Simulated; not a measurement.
Step 2 of the relaxation of H interstitial started on C in 3C silicon carbide, charge +1: positions (Å) and forces (eV/Å). The numbers are results of PBE, PAW (plane waves to 420 eV), not measurements. 2×2×2 shifted k-points, no spin polarisation. The relaxation began from host sites, with small random moves. Other starts of this defect can end lower.

```
65
Lattice="8.7600 0.0000 0.0000 0.0000 0.0000 -8.7600 0.0000 8.7600 0.0000" Properties=species:S:1:pos:R:3:forces:R:3 pbc="T T T"
Si    -0.0074     0.0297     0.0138   -0.0117   -1.2096   -0.4638
Si    -0.0505     2.1334    -2.2631   -0.0120    0.5236   -0.7111
Si     2.2341     2.1643     0.0280    1.4653   -0.1613    0.4148
Si     2.1908    -0.0126    -2.1834    0.0178   -0.2595   -0.5489
C      1.0738     3.2861    -1.0542   -0.5792   -0.9813   -0.0518
C      1.0984     1.0741    -3.3043    0.0153    0.3209    0.4327
C      3.2795     1.0774    -1.1186    0.1378    0.3904    0.5222
C      3.2669     3.2798    -3.2874   -0.0670   -0.0010    0.3448
Si    -0.0076     4.4343     0.0255   -0.7987    1.2497    0.3140
Si     0.0030     6.5908    -2.1889   -0.2915   -0.3015   -0.3161
Si     2.2034     6.5788    -0.0102   -0.3006    0.0071    0.1295
Si     2.1936     4.3960    -2.1976    0.4273    0.0424   -0.4734
C      1.0909     7.6587    -1.1175    0.0181    0.4062    0.7016
C      1.0821     5.4528    -3.2718   -0.0221    0.1586    0.0609
C      3.2759     5.4563    -1.1000    0.0294    0.0358    0.2008
C      3.2959     7.6480    -3.2996   -0.3272    0.3300    0.3045
Si     0.0031     0.0072    -4.3895   -0.2711   -0.3008   -0.2662
Si    -0.0086     2.2023    -6.5715    0.1592   -0.2567    0.4249
Si     2.1793     2.1860    -4.3808    0.1168    0.0658   -0.3159
Si     2.2011    -0.0035    -6.5628   -0.1975   -0.0415   -0.1312
C      1.0870     3.2857    -5.4733    0.3041   -0.0067   -0.2869
C      1.0758     1.0998    -7.6899    0.6119    0.2452    0.6124
C      3.2884     1.0955    -5.4743   -0.1327    0.0856   -0.0384
C      3.2962     3.3214    -7.6316    0.0783   -1.0094   -0.9208
Si     0.0003     4.3757    -4.3930   -0.1337    0.0909    0.0302
Si    -0.0115     6.5829    -6.5635    0.2009   -0.1110   -0.0545
Si     2.1884     6.5591    -4.3771    0.0180    0.0336   -0.0961
Si     2.2169     4.3863    -6.5846   -0.8302    0.1410    0.7220
C      1.0916     7.6647    -5.4722    0.0883    0.0342   -0.0154
C      1.1105     5.4890    -7.6569   -0.1393    0.0360   -0.2026
C      3.2748     5.4729    -5.4809    0.1871    0.0750    0.1111
C      3.2901     7.6643    -7.6671   -0.0839    0.0790   -0.0620
Si     4.3921    -0.0082     0.0079   -0.1197    0.0322   -0.2083
Si     4.3766     2.1850    -2.2011    0.1739    0.0979    0.0816
Si     6.5737     2.1928    -0.0290   -0.4201    0.0613    0.8213
Si     6.5636    -0.0129    -2.2098   -0.0225    0.1855    0.2157
C      5.4810     3.2817    -1.0846   -0.2243    0.0746   -0.4247
C      5.4751     1.1004    -3.2993    0.0056   -0.0776    0.2039
C      7.6741     1.1198    -1.0826   -0.1937   -0.5762   -0.6307
C      7.6307     3.3004    -3.3128    0.7290   -0.2543    0.5598
Si     4.3941     4.3809     0.0029   -0.0500    0.0232    0.0132
Si     4.3738     6.5650    -2.1955    0.1124   -0.0255   -0.1455
Si     6.5656     6.5735    -0.0042   -0.0309    0.0638    0.0856
Si     6.5690     4.3894    -2.1879   -0.4810   -0.0392   -0.3073
C      5.4733     7.6566    -1.0986   -0.0453    0.1425   -0.0471
C      5.4590     5.4805    -3.2974    0.2685   -0.1813    0.2667
C      7.6437     5.4910    -1.1212    0.6122   -0.1718    0.5124
C      7.6676     7.6724    -3.2992    0.0561   -0.0250    0.1454
Si     4.3809    -0.0013    -4.3860    0.0392   -0.1370   -0.0195
Si     4.3919     2.1841    -6.5651    0.0034    0.1668    0.0609
Si     6.5725     2.1949    -4.3838   -0.3842   -0.1137   -0.4029
Si     6.5637    -0.0056    -6.5651   -0.0159    0.0944   -0.1222
C      5.4782     3.2945    -5.4804   -0.0613   -0.1840    0.0861
C      5.4720     1.0920    -7.6696    0.2439    0.1886   -0.1310
C      7.6588     1.0972    -5.4821    0.1484    0.0608    0.0158
C      7.6897     3.2709    -7.6760   -0.4672    0.5812   -0.1604
Si     4.3734     4.3813    -4.3848    0.0067    0.0949   -0.0820
Si     4.3760     6.5732    -6.5673    0.0749   -0.1045    0.0038
Si     6.5709     6.5708    -4.3815   -0.1873    0.0370   -0.0603
Si     6.5649     4.3956    -6.5672    0.1879   -0.2248   -0.1075
C      5.4715     7.6640    -5.4831    0.0502   -0.0137    0.1594
C      5.4756     5.4792    -7.6687    0.0207    0.0618    0.0036
C      7.6667     5.4788    -5.4688    0.0044    0.0082   -0.1801
C      7.6579     7.6662    -7.6658    0.1275    0.1761   -0.1183
H      0.4458     2.5944    -0.3805    0.1610    0.2665   -0.4583
```

The cell's energy here lies 0.35 eV above the relaxed end, reached after 15 steps.
